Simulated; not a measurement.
Output of an unnamed-code run (abridged):

```
WARN dft: RAYON_NUM_THREADS=1 ignored (pool sized by the plan → 1); use --threads N
Pseudopotentials: kind: paw
Pseudopotential: Sn, paw, valence charge 14
Pseudopotential: S, paw, valence charge 6
Crystal: 2 atoms, lattice volume = 69.620 Å³
Basis set: ecut = 420 eV, 1363 PW (Γ), exchange–correlation on 64×64×64 points (8 copies of the dense FFT grid, shifted against one another)
Bands: 14, of which v1, the nominal top of the filled ones, is band 10 counted from 1 (9 counted from 0)
Symmetry: 24 space group operations
Space group: F-43m (ITA 216), of the structure as read, at distance tolerance 4.1e-5 Å
k-points: 10 of 125 (time reversal used)
PAW frozen core: Sn, regenerated for the run's functional, and the local potential with it
PAW frozen core: S, regenerated for the run's functional, and the local potential with it
Initial density: superposition of atomic densities (chi_scale 0.1, normalization cell, long waves kept (reshape's long-wave potential 0.00 eV rms))
Initial wavefunctions: pseudopotential atomic-orbital guess
Eigensolver: davidson
Functional: x = pbesol(κ = 0.804, μ = 0.12345679012345678), c = pbesol(β = 0.046)
SCF iter   1: F=—  HF=-6835.061819 eV  |F-HF|=—  |Δ(HF+E_count)|=         —  Δρ=1.82e-2  dr2=4.84e-1  ethr=3.10e-3  ⟨swp⟩=6.5  Hψ=914  notcnv=0
all-band conjugate gradients solve this SCF's bands
preconditioner: auto → none
SCF iter   2: F=—  HF=-6834.970445 eV  |F-HF|=—  |Δ(HF+E_count)|=   9.14e-2  Δρ=1.15e-2  dr2=1.19e-1  ethr=2.42e-3  ⟨swp⟩=2.9  Hψ=295  notcnv=0
SCF iter   3: F=—  HF=-6834.947525 eV  |F-HF|=—  |Δ(HF+E_count)|=   2.29e-2  Δρ=4.30e-3  dr2=1.95e-2  ethr=5.97e-4  ⟨swp⟩=2.2  Hψ=213  notcnv=0
SCF iter   4: F=—  HF=-6834.946236 eV  |F-HF|=—  |Δ(HF+E_count)|=   1.29e-3  Δρ=1.50e-3  dr2=2.10e-3  ethr=9.75e-5  ⟨swp⟩=1.1  Hψ=208  notcnv=0
SCF iter   5: F=—  HF=-6834.946226 eV  |F-HF|=—  |Δ(HF+E_count)|=   9.46e-6  Δρ=2.81e-4  dr2=5.89e-5  ethr=1.05e-5  ⟨swp⟩=2.1  Hψ=243  notcnv=0
SCF iter   6: F=—  HF=-6834.946254 eV  |F-HF|=—  |Δ(HF+E_count)|=   2.72e-5  Δρ=3.73e-5  dr2=1.30e-6  ethr=2.95e-7  ⟨swp⟩=3.0  Hψ=241  notcnv=0
SCF iter   7: F=-6834.946254 eV  HF=-6834.946254 eV  |F-HF|=4.24e-9  |Δ(HF+E_count)|=   1.33e-7  Δρ=6.34e-6  dr2=2.09e-8  ethr=5.00e-10  ⟨swp⟩=6.1  Hψ=795  notcnv=0
SCF 1 converged in 7 iterations: F = -6834.946254 eV  dr2 = 2.09e-8
SCF converged after 7 iterations
Free energy (F): -6834.946254 eV
Harris-Foulkes:  -6834.946254 eV  (|F-HF|=4.24e-9)
Internal energy: -6834.946166 eV  (E = F + TS)
E sigma→0 (E₀):  -6834.946210 eV
Entropy (-TS):   -0.000088 eV (-0.044 meV/atom)
Fermi energy:    4.711379 eV
--- Per-component energies (eV) ---
  E_band       = -174.822523
  E_kinetic    = 268.909315
  E_local      = -1600.378141  (includes V_loc(G=0)·N_el)
  E_nonlocal   = 182.062279
  E_hartree    = 732.509760
  E_xc         = -211.055422
  E_vxc        = -160.478499  (∫ρ·V_xc dr)
  E_paw        = -4886.055742  (= ΣΔE_a)
  E_vpaw       = -329.957294  (= ΣTr[D̂ρ^β])
  E_aug_tail   = 0.000289  (compensation charges beyond the density's cutoff)
  E_ewald      = -1321.285293
  E_core_change = 0.346789  (= ΣΔE_core)
  E_smearing   = -0.000088  (= −TS)
  E_closure    = -0.000000  (closes the sum)
  Σ components = -6834.946254   (vs F -6834.946254, Δ=0.00e0)
--- Forces (eV/Å), atoms counted from 1 ---
  atom   1  Sn     0.00000000    -0.00000000     0.00000000
  atom   2  S     -0.00000000     0.00000000     0.00000000
  max |Σ_I F_I| component: 2.22e-16 eV/Å
--- Stress (GPa, compression-positive) ---
       -1.781214      -0.000000      -0.000000
        0.000000      -1.781214       0.000000
       -0.000000       0.000000      -1.781214
  P = ⅓ Tr σ = -1.7812 GPa (-17.812 kbar)
  The stress holds the Pulay correction. Without it, at fixed plane waves, as pw.x and ABINIT print it: P = -1.7902 GPa
--- Band table (eV; the first three rows and the last of 10) ---
  k-point 0: bands = ["-16.8531", "-16.8531", "-16.8531", "-16.8393", "-16.8393", "-8.2305", "-0.2937", "2.3578", "2.3578", "2.3578", "6.5024", "6.5024", "6.5024", "9.9941"]
  k-point 1: bands = ["-16.8544", "-16.8517", "-16.8517", "-16.8391", "-16.8391", "-8.0614", "-1.1309", "2.1702", "2.1702", "2.7072", "6.5145", "6.8290", "6.8290", "11.1848"]
  k-point 2: bands = ["-16.8564", "-16.8499", "-16.8499", "-16.8381", "-16.8381", "-7.7421", "-2.1846", "1.9163", "1.9163", "2.6913", "7.1623", "7.1623", "7.5701", "11.3598"]
  k-point 9: bands = ["-16.8590", "-16.8484", "-16.8453", "-16.8402", "-16.8374", "-7.5315", "-2.4868", "0.8564", "1.2810", "4.4779", "6.2144", "7.3025", "8.7746", "10.1844"]
```

The structure:

```
CELL_PARAMETERS angstrom
      0.00000     3.26514     3.26514
      3.26514     0.00000     3.26514
      3.26514     3.26514     0.00000
ATOMIC_POSITIONS crystal
  Sn 0.00000 0.00000 0.00000
  S  0.75000 0.75000 0.75000
```

Problem. Reconstruct the input of this run.

Solution. Other spellings and defaults could give the same log, and not every line can be read from it. The input that was run (DFT, PBEsol, plane waves, PAW files made with PBE):

Unnamed-code input:
```yaml
crystal:
  lattice:
    - [0.000000, 3.265140, 3.265140]
    - [3.265140, 0.000000, 3.265140]
    - [3.265140, 3.265140, 0.000000]
  atoms:
    - { symbol: Sn, position: [0.000000, 0.000000, 0.000000] }
    - { symbol: S, position: [0.750000, 0.750000, 0.750000] }
basis:
  ecutwfc: 420.0
kpoints:
  mp_grid:
    grid: [5, 5, 5]
hamiltonian:
  xc: pbesol
  pseudopotentials:
    paw: { folder: ./paw }
    kind: paw
scf:
  occupations:
    method: gaussian
    width: 0.1
output:
  forces: true
  eigenvalues: true
  stress: true
```

The cell is zincblende SnS, not the orthorhombic ground state. It comes from a database of computed structures (which also holds hypothetical and non-ambient phases and stackings), without a prior relaxation at this level. The unnamed code's pressure includes its estimate of the finite-basis (Pulay) stress. A band gap read from this run's k-points would not be converged in the mesh: another mesh or the band path of this cell gives a smaller one.

The unnamed code is a first-principles code.
